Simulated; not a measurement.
We look at the formation energy of InAs (Imm2) from the elements. Reaction: As (R-3m) + In (I4/mmm) → InAs (Imm2). The sign is products less reactants. The value is per atom of the solid.

InAs (Imm2), 4 atoms in the cell, strained: lattice held at the given values, k-point mesh 5×7×7 on the run's own vectors.
```xyz
4
Lattice="5.7445 0.0000 0.0000 0.0000 4.0620 0.0000 0.0000 0.0000 4.5174" Properties=species:S:1:pos:R:3 pbc="T T T"
In    -0.0670     0.0000     0.0000
As     1.5032     2.0310     0.0000
In     2.8052     2.0310     2.2587
As     4.3754     4.0620     2.2587
```

As (R-3m), 2 atoms in the cell, k-point mesh 12×12×12 on the run's own vectors. Conventional cell: a = 3.7838 Å, b = 3.7838 Å, c = 10.1036 Å, α = 90.00°, β = 90.00°, γ = 120.00°.

In (I4/mmm), 1 atom in the cell, k-point mesh 24×24×24 on the run's own vectors. Conventional cell: a = b = 3.3743 Å, c = 4.5822 Å, α = β = γ = 90.00°.

Plane-wave PAW calculations with the program, its default PAW set, cutoff 420 eV, 500 eV for r2SCAN. The structures are at rest with PBE+D3(BJ), within the held lattices; other levels are single points on them. HSE06 runs on coarser k-point meshes, mended by the PBE difference between the two meshes. Some cells are metallic or hold partly filled levels, where a hybrid on a coarse mesh is less sure. Neutral cells; Fermi-Dirac smearing of at most 0.10 eV in the solids, energies taken to zero width. The lattices are those relaxed with PBE+D3(BJ) or held as stated, so at other levels the solids can be strained, which adds to the spread. A dispersion term (D3(BJ), or D4 for r2SCAN) was computed beside these levels and is taken off wherever the name lacks it. Nuclei at rest; no vibrational terms. Spin-orbit coupling is left out.

**Question.** Estimate the value that PBE returns for this input.

**Answer.** -0.15 eV/atom, for As (R-3m) + In (I4/mmm) → InAs (Imm2).

**Question.** How does the value move with the functional?

**Answer.** 
```csv
Functional,value (eV/atom),less PBE
PBE+D3(BJ),-0.11,0.04
r2SCAN+D4,-0.32,-0.17
HSE06,-0.29,-0.14
```

The levels span 0.21 eV/atom, from r2SCAN+D4 (-0.32) to PBE+D3(BJ) (-0.11).
